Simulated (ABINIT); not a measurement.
# One base run on NiO (P1, 2 atoms in the cell) and variants with one or two settings moved

```yaml
crystal:
  lattice:
    - [0.00000, 2.08930, 2.08930]
    - [2.08930, 0.00000, 2.08930]
    - [2.08930, 2.08930, 0.00000]
  atoms:
    - { symbol: O, position: [0.50838, 0.49947, 0.48682] }
    - { symbol: Ni, position: [0.99162, 0.00053, 0.01318], spin: 2.0 }
```
(The spins are starting values, not results.)

Base run A: ABINIT with PBEsol, PAW (JTH v2.0 PBE PAW, files made for PBE), self-consistent single point.

Its settings: pseudos = [O.GGA_PBE-JTH.xml, Ni.GGA_PBE-JTH.xml]; ecut = 816 eV; pawecutdg = 1633 eV; ixc = -116133; nsppol = 2; occopt = 3; tsmear = 0.00183747 Ha; ngkpt = 5 5 5; nshiftk = 1; shiftk = 0 0 0; potentials = JTH v2.0 PBE PAW; nband = 18; kptopt = 1; nstep = 50; tolvrs = 1e-12.

The starting cell comes from a database of published, mostly measured structures (it also holds non-ambient and calculated ones), without a prior relaxation at this level. Its atoms were displaced at random from the sites of space group no. 225. With one magnetic atom in the cell only a parallel order is possible, while real NiO is an antiferromagnetic insulator at low temperature. The potentials were made for another functional than the one used. The printed pressures don't match the energies: from A to B the free energy falls by much less than pressures this negative imply. They are too negative by several GPa and don't show how far the cell is from its equilibrium volume. Without a gap this mesh is coarse (it stands for a supercell whose shortest vector is 15 Å).

ΔF is the free energy per atom less that of run A. A dash stands where there is no value to compare (another energy zero or no entropy term, no result, no spin, no clean gap, or a mesh too coarse for one). 

These are the values that this program gave, and no reference: the one-centre exchange-correlation terms come from a truncated expansion.

Run A gave: pressure (GPa) -16.97; largest force (eV/Å) 0.170; size of the net moment (μB/atom) 0.58; ending converged.

Runs:
- B: lattice scaled by 0.985
- C: kptopt: 1 → 2
- D: tolvrs: 1e-12 → default; toldfe: default → 3.7e-06 Ha
- E: iscf: default → 12; diemix: default → 0.3
- F: pawecutdg: 1633 eV → 2449 eV
- G: diemac: default → 100
- H: nline: default → 12

**Question.** What does run B change against A?

**Answer.** The free energy goes down by 10.5 meV/atom, the pressure goes from -16.97 to -7.85 GPa, the largest force goes from 0.170 to 0.250 eV/Å and the size of the net moment stays at 0.58 μB/atom.

**Question.** What does run D change against A?

**Answer.** The free energy stays essentially unchanged (within 1 meV/atom), the pressure goes from -16.97 to -15.10 GPa, the largest force hardly changes (0.170 to 0.174 eV/Å) and the size of the net moment stays at 0.58 μB/atom.

```json
[
 {"run": "A", "ΔF (meV/atom)": "0.00", "pressure (GPa)": "-16.97", "largest force (eV/Å)": "0.170", "size of the net moment (μB/atom)": "0.58", "ending": "converged"},
 {"run": "B", "ΔF (meV/atom)": "-10.5", "pressure (GPa)": "-7.85", "largest force (eV/Å)": "0.250", "size of the net moment (μB/atom)": "0.58", "ending": "converged"},
 {"run": "C", "ΔF (meV/atom)": "0.00", "pressure (GPa)": "-16.97", "largest force (eV/Å)": "0.170", "size of the net moment (μB/atom)": "0.58", "ending": "converged"},
 {"run": "D", "ΔF (meV/atom)": "0.00", "pressure (GPa)": "-15.10", "largest force (eV/Å)": "0.174", "size of the net moment (μB/atom)": "0.58", "ending": "converged"},
 {"run": "E", "ΔF (meV/atom)": "–", "pressure (GPa)": "–", "largest force (eV/Å)": "–", "size of the net moment (μB/atom)": "–", "ending": "not converged"},
 {"run": "F", "ΔF (meV/atom)": "-0.03", "pressure (GPa)": "-16.98", "largest force (eV/Å)": "0.170", "size of the net moment (μB/atom)": "0.58", "ending": "converged"},
 {"run": "G", "ΔF (meV/atom)": "0.00", "pressure (GPa)": "-16.97", "largest force (eV/Å)": "0.170", "size of the net moment (μB/atom)": "0.58", "ending": "converged"},
 {"run": "H", "ΔF (meV/atom)": "0.00", "pressure (GPa)": "-16.97", "largest force (eV/Å)": "0.170", "size of the net moment (μB/atom)": "0.58", "ending": "converged"}
]
```
